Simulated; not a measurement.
## Formation energy of ScAu (CsCl type, Pm-3m) from the elements: levels of theory

This concerns the formation energy of ScAu (CsCl type, Pm-3m) from the elements. Reaction: Sc (hcp) + Au (fcc) → ScAu (CsCl type). Negative: the products are lower in energy. The value is per atom of the solid.

ScAu (CsCl type, Pm-3m), 2 atoms in the cell. Conventional cell: a = b = c = 3.4063 Å, α = β = γ = 90.00°.

The program with PAW potentials; structures come from PBE relaxations, nuclei static, no net charge. The program runs with its PAW set soft_1. Other levels take these structures, unless marked own geometry. The lattices are those relaxed with PBE, so at other levels the solids can be strained, which adds to the spread. A dispersion term (D3(BJ), or D4 for r2SCAN) was computed beside these levels and is taken off wherever the name lacks it. Space groups of crystals are read within 0.01 Å. The runs are scalar-relativistic, without spin-orbit coupling.

| Method | value (eV/atom) |
|---|---|
| PBE | -0.82 |
| PBE+D3(BJ) | -0.83 |
| LDA | -0.86 |
| PBEsol | -0.83 |
| RPBE | … |
| r2SCAN+D4 | -0.88 |
| r2SCAN (own geometry) | -0.87 |

Q: Fill in the missing entries.

A: 
- RPBE, value (eV/atom): -0.80

The levels shown span 0.08 eV/atom, from r2SCAN+D4 (-0.88) to RPBE (-0.80).

Rough cost of one single point on Sc (hcp), against PBEsol's on the same shared machine and with each level's own mesh and cutoff: r2SCAN within a factor of 2.
